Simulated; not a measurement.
The reference is ZrSe₂ in the CdI2 type structure (space group P-3m1, No. 164; a = 3.735 Å, c = 6.032 Å; layered, stacked along the Cartesian z axis).

Computed with PBE-D3(BJ) (PAW, no spin-orbit coupling).

For the base:

The gap is nearly closed (0.02 eV, indirect, Γ → L) and the shortest interatomic distance is 2.684 Å. The density is 5.68 g/cm³.

One thing is altered: S takes the place of Se on all its sites; the structure is relaxed again.

Tabulated Pauling electronegativity and covalent radius: Se 2.55, 1.20 Å; S 2.58, 1.05 Å.

Problem. What does the calculation give for the gap and its character, valence-band top at Γ, shortest interatomic distance and density after the change?

Solution. The gap widens from 0.02 eV to 0.66 eV and stays indirect, Γ → L; the valence-band top at Γ (three highest levels, from the VBM) is 0.00, -0.24, -0.24 eV; the shortest interatomic distance falls by 0.1277 Å, from 2.684 Å to 2.557 Å; the density drops by 1.74 g/cm³ to 3.94 g/cm³.

No phonon test of stability was made. The final runs are not spin-polarised. A zero or small gap of ZrSe2 can be the functional's error rather than a property of the material.
